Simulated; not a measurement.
Formation energy of AlNi (CsCl type, Pm-3m) from the elements: levels of theory

We look at the formation energy of AlNi (CsCl type, Pm-3m) from the elements. Reaction: Al (fcc) + Ni (fcc) → AlNi (CsCl type). The sign is products less reactants. The value is per atom of the solid.

AlNi (CsCl type, Pm-3m), 2 atoms in the cell; spin state with PBE: no moments. Conventional cell: a = b = c = 2.8930 Å, α = β = γ = 90.00°.

Ni (fcc, Fm-3m), 1 atom in the cell; spin state with PBE: net moment 0.6 μB a cell.

Setting: static, neutral cells (PAW) whose structures rest at the PBE level. The program runs with its PAW set soft_1. Other levels take these structures, unless marked own geometry. The lattices are those relaxed with PBE, so at other levels the solids can be strained, which adds to the spread. A dispersion term (D3(BJ), or D4 for r2SCAN) was computed beside these levels and is taken off wherever the name lacks it. Spin states are those reached from the starting moments, not proven ground states.

```tsv
Level	value (eV/atom)
PBE	-0.65
PBE+D3(BJ)	-0.69
LDA	…
PBEsol	-0.67
RPBE	-0.64
r2SCAN+D4	-0.69
r2SCAN (own geometry)	-0.68
```

**Question.** Some entries are withheld; supply them.

**Answer.** 
- LDA, value (eV/atom): -0.71

The levels span 0.07 eV/atom, from LDA (-0.71) to RPBE (-0.64).

Rough cost of one single point on AlNi (CsCl type), against PBEsol's on the same shared machine and with each level's own mesh and cutoff: r2SCAN about 5 times.
